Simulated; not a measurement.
**Alloy series in GaP**

Consider GaP in the zinc blende structure (space group F-43m, No. 216; a = 5.5064 Å).

The other end (x = 1) is AsP in the zinc blende structure (space group F-43m, No. 216; a hypothetical phase, not in the database extracts checked): 25.11 Å³/atom, gap zero; this end may not be an ambient phase.

As replaces a fraction x of Ga; each row is one arrangement (x, atoms in the cell, starting space group or random), fully relaxed.

Computed with DFT with PBE, PAW potentials and a 420 eV plane-wave cutoff, no spin-orbit coupling, earlier PAW set.

Notes on the quantities. mixing energy: to 0.01 eV only: unlike meshes or grids; against an end that may be hypothetical.

```csv
variant,mixing energy,volume per atom
base,–,20.87 Å³
"x(As) = 0.25, 8 atoms, I-42m",+0.07 eV/atom,22.05 Å³
"x(As) = 0.25, 8 atoms, Pmm2",+0.06 eV/atom,22.08 Å³
"x(As) = 0.333, 6 atoms, P3m1",+0.04 eV/atom,21.62 Å³
"x(As) = 0.5, 4 atoms, R3m",0.00 eV/atom,21.69 Å³
"x(As) = 0.5, 4 atoms, P-4m2",+0.03 eV/atom,20.92 Å³
"x(As) = 0.75, 8 atoms, P-4m2",0.00 eV/atom,22.64 Å³
```

Each cell is one ordered arrangement of few atoms, which overstates ordering effects compared with a random alloy. Whether these cells are dynamically stable was not tested. All final runs are without spin polarisation. Under x(As) = 0.333, 6 atoms, P3m1, x(As) = 0.5, 4 atoms, R3m and x(As) = 0.5, 4 atoms, P-4m2 and more the cell changed shape so far that it is another structure. The zero or small gap of Ga3AsP4 can change with the level of theory.
